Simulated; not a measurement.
## Response to strain in ZnS

The reference is ZnS in the wurtzite structure (space group P6_3mc, No. 186; a = 3.845 Å, c = 6.306 Å). Axes: x lies along a and z along c of the hexagonal cell.

Strains are applied to the cell and any free atomic positions relax; under biaxial strain the out-of-plane vector relaxes too.

Computed with PBE, PAW, 420 eV (no spin-orbit coupling), earlier PAW set.

| case | shortest interatomic distance | band gap | width of the top valence band |
|---|---|---|---|
| base | 2.357 Å | 2.07 eV | 2.03 eV |
| biaxial strain −1.34 %, plane normal [001], relaxed out of plane | 2.339 Å | 2.09 eV | 2.14 eV |
| isotropic strain +1.38 % | 2.389 Å | 1.90 eV | 1.91 eV |
| isotropic strain +2.93 % | 2.424 Å | [?] | [?] |
| uniaxial strain ε_xx = +2.68 % | 2.372 Å | 1.94 eV | – |
| uniaxial strain ε_zz = +3.20 % | 2.375 Å | 1.84 eV | 2.03 eV |

Complete the table.


- isotropic strain +2.93 %, band gap: 1.70 eV
- isotropic strain +2.93 %, width of the top valence band: 1.79 eV

No phonon test of stability was made.
